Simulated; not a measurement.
A (0001) superlattice of 6 layers of MgTe and 6 of ZnTe (both in the wurtzite type), in-plane lattice that of MgTe; the cell holds Mg6Te12Zn6 (MgTe and ZnTe held in this type, which need not be the stable form). The layers are 22.5 Å (MgTe) and 21.0 Å (ZnTe) thick, and the averaged potential energy of an electron has a slope of +1.7 MV/cm × e in MgTe.

All values below come from PBE (plane waves to 420 eV, PAW). No spin–orbit coupling. Its k-point mesh 6×6×1, Fermi–Dirac width 0.01 eV.

Problem. What slope does periodicity ask of ZnTe, and what drop builds up across MgTe?

Solution. The potential must return over a period, so the slope in ZnTe is −(+1.7) × 22.5 / 21.0 = -1.8 MV/cm × e if the steps at the two interfaces cancel; the supercell shows -2.0. The drop across MgTe is 0.38 eV.
